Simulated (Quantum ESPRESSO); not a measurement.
Input and output of a self-consistent single point for TiGe₂ (C2, 6 atoms in the cell) (Quantum ESPRESSO)

Computed with LDA (PZ), PSlibrary PAW (LDA) pseudopotentials (plane waves; Quantum ESPRESSO).

The input file:

```fortran
&CONTROL
   calculation = 'scf'
   prefix = 'tige2'
   outdir = './work'
   pseudo_dir = './'
   tprnfor = .true.
   tstress = .true.
/
&SYSTEM
   ibrav = 0
   nat = 6
   ntyp = 2
   ecutwfc = 60
   ecutrho = 660
   occupations = 'smearing'
   smearing = 'gauss'
   degauss = 0.0073499
/
&ELECTRONS
   conv_thr = 1.0e-11
/
ATOMIC_SPECIES
Ti    47.8670  Ti.pz-spn-kjpaw_psl.1.0.0.UPF
Ge    72.6300  Ge.pz-n-kjpaw_psl.1.0.0.UPF
ATOMIC_POSITIONS {angstrom}
Ti    3.7796805000    6.4828680000    6.6391142122
Ti    2.5197870000    4.3219120000    4.3927440000
Ge    1.2598935000    0.7142391771    2.1963720000
Ge    1.2598935000    3.6076728229    2.1963720000
Ge    2.5197870000    1.4467168229    4.3927440000
Ge    2.5197870000    7.1971071771    4.3927440000
K_POINTS {automatic}
4 4 4  0 0 0
CELL_PARAMETERS {angstrom}
   0.0000000000     4.3219120000     4.3927440000
   2.5197870000     0.0000000000     4.3927440000
   2.5197870000     4.3219120000     0.0000000000
```

The program printed (abridged):

```
     file Ti.pz-spn-kjpaw_psl.1.0.0.UPF: wavefunction(s)  3S 3P 3D renormalized
     Message from routine setup:
     using ibrav=0 with symmetry is DISCOURAGED, use correct ibrav instead
     G-vector sticks info
     --------------------
     sticks:   dense  smooth     PW     G-vecs:    dense   smooth      PW
     Sum        4605    1675    495               184923    40523    6539

     bravais-lattice index     =            0
     lattice parameter (alat)  =      11.6452  a.u.
     unit-cell volume          =     645.6576 (a.u.)^3
     number of atoms/cell      =            6
     number of atomic types    =            2
     number of electrons       =        40.00
     number of Kohn-Sham states=           24
     kinetic-energy cutoff     =      60.0000  Ry
     charge density cutoff     =     660.0000  Ry
     scf convergence threshold =      1.0E-11
     mixing beta               =       0.7000
     number of iterations used =            8  plain     mixing
     Exchange-correlation= SLA  PZ   NOGX NOGC
                           (   1   1   0   0   0   0   0)

     crystal axes: (cart. coord. in units of alat)
               a(1) = (   0.000000   0.701336   0.712831 )
               a(2) = (   0.408897   0.000000   0.712831 )
               a(3) = (   0.408897   0.701336   0.000000 )

     reciprocal axes: (cart. coord. in units 2 pi/alat)
               b(1) = ( -1.222801  0.712925  0.701429 )
               b(2) = (  1.222801 -0.712925  0.701429 )
               b(3) = (  1.222801  0.712925 -0.701429 )

     ./Ti.pz-spn-kjpaw_psl.1.0.0.UPF
     Pseudo is Projector augmented-wave + core cor, Zval = 12.0
     Shape of augmentation charge: PSQ
     Using radial grid of 1177 points,  6 beta functions with:
     Q(r) pseudized with 0 coefficients

     ./Ge.pz-n-kjpaw_psl.1.0.0.UPF
     Pseudo is Projector augmented-wave + core cor, Zval =  4.0
     Shape of augmentation charge: PSQ
     Using radial grid of 1207 points,  4 beta functions with:
     Q(r) pseudized with 0 coefficients

     atomic species   valence    mass     pseudopotential
     Ti               12.00    47.86700     Ti( 1.00)
     Ge                4.00    72.63000     Ge( 1.00)

      2 Sym. Ops. (no inversion) found

   Cartesian axes

     site n.     atom                  positions (alat units)
         1        Ti     tau(   1) = (   0.6133459   1.0520045   1.0773592  )
         2        Ti     tau(   2) = (   0.4088973   0.7013363   0.7128305  )
         3        Ge     tau(   3) = (   0.2044486   0.1159028   0.3564153  )
         4        Ge     tau(   4) = (   0.2044486   0.5854335   0.3564153  )
         5        Ge     tau(   5) = (   0.4088973   0.2347653   0.7128305  )
         6        Ge     tau(   6) = (   0.4088973   1.1679073   0.7128305  )

     number of k points=    24  Gaussian smearing, width (Ry)=  0.0073
                       cart. coord. in units 2pi/alat
        k(    1) = (   0.0000000   0.0000000   0.0000000), wk =   0.0312500
        k(    2) = (   0.3057002   0.1782312  -0.1753572), wk =   0.1250000
        k(    3) = (  -0.6114005  -0.3564624   0.3507145), wk =   0.0625000
   [... 21 lines left out ...]

     Dense  grid:   184923 G-vectors     FFT dimensions: (  96,  80,  80)

     Smooth grid:    40523 G-vectors     FFT dimensions: (  60,  48,  48)

     Initial potential from superposition of free atoms

     starting charge      39.9950, renormalised to      40.0000

     Self-consistent Calculation

     iteration #  1     ecut=    60.00 Ry     beta= 0.70
     Davidson diagonalization with overlap
     ethr =  1.00E-02,  avg # of iterations =  2.0

     Threshold (ethr) on eigenvalues was too large:
     Diagonalizing with lowered threshold

     Davidson diagonalization with overlap
     ethr =  2.21E-04,  avg # of iterations =  2.8

     total energy              =    -992.87932309 Ry
     estimated scf accuracy    <       0.08344825 Ry

     iteration #  2     ecut=    60.00 Ry     beta= 0.70
     Davidson diagonalization with overlap
     ethr =  2.09E-04,  avg # of iterations =  4.3

     total energy              =    -992.87339600 Ry
     estimated scf accuracy    <       0.09320827 Ry

     iteration #  3     ecut=    60.00 Ry     beta= 0.70
     Davidson diagonalization with overlap
     ethr =  2.09E-04,  avg # of iterations =  4.1

     total energy              =    -992.89412335 Ry
     estimated scf accuracy    <       0.04486387 Ry

   [... 12 blocks of this kind left out ...]

     iteration # 16     ecut=    60.00 Ry     beta= 0.70
     Davidson diagonalization with overlap
     ethr =  5.73E-13,  avg # of iterations =  4.0

     total energy              =    -992.90197408 Ry
     estimated scf accuracy    <          9.8E-11 Ry

     iteration # 17     ecut=    60.00 Ry     beta= 0.70
     Davidson diagonalization with overlap
     ethr =  2.46E-13,  avg # of iterations =  4.5

     End of self-consistent calculation

          k = 0.0000 0.0000 0.0000 (  5087 PWs)   bands (ev):

   -45.2460 -45.2283 -21.8861 -21.8737 -21.8563 -21.8462 -21.8047 -21.7963
    -1.9197   3.4092   3.7244   5.8188   5.9125   6.4583   7.3367   8.4520
     8.9298   8.9674   9.2116   9.4963  10.0611  12.5512  13.0615  13.2403

          k = 0.3057 0.1782-0.1754 (  5065 PWs)   bands (ev):

   -45.2444 -45.2299 -21.8859 -21.8748 -21.8600 -21.8411 -21.8093 -21.7963
    -1.3396   2.6915   2.8853   4.4647   6.3935   6.9623   7.8591   8.1801
     9.0277   9.5930   9.7826   9.9042  10.5891  12.0805  12.8772  13.0193

   [... 22 blocks of this kind left out ...]

     the Fermi energy is    10.9550 ev

!    total energy              =    -992.90197408 Ry
     estimated scf accuracy    <          7.4E-13 Ry
     smearing contrib. (-TS)   =      -0.00048537 Ry
     internal energy E=F+TS    =    -992.90148871 Ry

     The total energy is F=E-TS. E is the sum of the following terms:
     one-electron contribution =     -98.73122959 Ry
     hartree contribution      =      68.00465367 Ry
     xc contribution           =     -63.76532374 Ry
     ewald contribution        =    -187.64300130 Ry
     one-center paw contrib.   =    -710.76658775 Ry

     convergence has been achieved in  17 iterations

     Forces acting on atoms (cartesian axes, Ry/au):

     atom    1 type  1   force =     0.00000000    0.00000000   -0.01996761
     atom    2 type  1   force =     0.00000000    0.00000000    0.00204686
     atom    3 type  2   force =    -0.00060782   -0.00527942    0.00048943
     atom    4 type  2   force =     0.00060782    0.00527942    0.00048943
     atom    5 type  2   force =    -0.00462634    0.00505081    0.00847095
     atom    6 type  2   force =     0.00462634   -0.00505081    0.00847095

     Total force =     0.026405     Total SCF correction =     0.000000

          total   stress  (Ry/bohr**3)                   (kbar)     P=      -62.21
  -0.00042480   0.00002587   0.00000000          -62.49        3.81        0.00
   0.00002587  -0.00037805  -0.00000000            3.81      -55.61       -0.00
   0.00000000  -0.00000000  -0.00046574            0.00       -0.00      -68.51

   JOB DONE.
```

The run converged in 17 iterations.

The starting cell comes from a database of computed structures (which also holds hypothetical and non-ambient phases and stackings), without a prior relaxation at this level. Its lattice was rescaled by up to half a per cent. One Ti atom was moved a little off its site on purpose, and C2 is the symmetry of this displaced cell. Spin polarisation is off. With a pressure of about -6 GPa the cell is away from its equilibrium volume at this level. The off-diagonal stress (3.81 kbar) shouldn't be relied on, as shear stresses with PAW have a known fault here.

Cost on one core of a shared machine: roughly 2 min.
